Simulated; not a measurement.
# GaAs (Pa-3, No. 205, 16 atoms in the cell; start mp-15619; a measured phase of this formula has another space group)

Method: PBEsol (plane waves, PAW).

Numerical settings: plane-wave cutoff 520 eV, 8×8×8 k mesh, Fermi–Dirac smearing 0.05 eV, scalar-relativistic PAW data made under PBE.

Cell (relaxed at this level):

```yaml
crystal:
  lattice:
    - [6.92720, 0.00000, 0.00000]
    - [0.00000, 6.92720, 0.00000]
    - [0.00000, 0.00000, 6.92720]
  atoms:
    - { symbol: Ga, position: [0.34201, 0.34201, 0.34201] }
    - { symbol: Ga, position: [0.65799, 0.65799, 0.65799] }
    - { symbol: Ga, position: [0.15799, 0.65799, 0.84201] }
    - { symbol: Ga, position: [0.84201, 0.34201, 0.15799] }
    - { symbol: Ga, position: [0.84201, 0.15799, 0.65799] }
    - { symbol: Ga, position: [0.15799, 0.84201, 0.34201] }
    - { symbol: Ga, position: [0.65799, 0.84201, 0.15799] }
    - { symbol: Ga, position: [0.34201, 0.15799, 0.84201] }
    - { symbol: As, position: [0.13997, 0.13997, 0.13997] }
    - { symbol: As, position: [0.86003, 0.86003, 0.86003] }
    - { symbol: As, position: [0.36003, 0.86003, 0.63997] }
    - { symbol: As, position: [0.63997, 0.13997, 0.36003] }
    - { symbol: As, position: [0.63997, 0.36003, 0.86003] }
    - { symbol: As, position: [0.36003, 0.63997, 0.13997] }
    - { symbol: As, position: [0.86003, 0.63997, 0.36003] }
    - { symbol: As, position: [0.13997, 0.36003, 0.63997] }
```

| Property | Value |
|---|---|
| band gap | none |

Note: the relaxation could not lower the start's symmetry, so the cell can be a saddle point above a distorted one.

Spin–orbit coupling is not included.

The computed numbers hold no vibrational or temperature effects.

A start named mp-… is a Materials Project structure, which need not be a measured phase.
